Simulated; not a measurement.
**Nb on the Ta site (Nb_Ta) in metastable TaN (P-6m2)**

Level of theory: PBE, PAW (plane waves to 420 eV). Details: 96-site cell; 4×4×3 shifted k-points; start: the Ta site; no spin–orbit coupling; not converged in cell size; the relaxation kept the symmetry of the starting site; flagged in the runs: a host that isn't quite at rest in this cell.

Neighbours after relaxation, in Å: of the Nb atom: N 2.25, N 2.25, N 2.25, N 2.25, N 2.25, N 2.25.

Formation energies E_f are those of the neutral cell. Chemical conditions: N-richest allowed (Δμ(Ta) = -1.51 eV, Δμ(Nb) = -1.16 eV, bounded by Ta3N5 (Cmcm), rock-salt NbN; only phases computed here count, gases as isolated molecules at 0 K); Ta-richest allowed (Δμ(Ta) = -0.47 eV, Δμ(Nb) = -0.12 eV, bounded by Ta2N (P-31m), rock-salt NbN; only phases computed here count, gases as isolated molecules at 0 K). Reference phases: Nb: bcc Nb, Ta: bcc Ta. Rock-salt NbN isn't the most stable form of NbN: hexagonal forms, which weren't among the competing phases, lie lower in PBE. They would bound Δμ(Nb) more tightly and raise E_f, so its negative sign here doesn't show that Nb replaces Ta spontaneously.

| charge | moment (μB) | largest move off a lattice site (Å) | E_f, N-richest allowed (eV) | E_f, Ta-richest allowed (eV) |
|---|---|---|---|---|
| 0 | not spin-polarised | 0.01 | -0.38 | -0.38 |

Flagged in the runs: a host that isn't quite at rest in this cell.

All states together cost about 60 core-minutes (a rough figure).
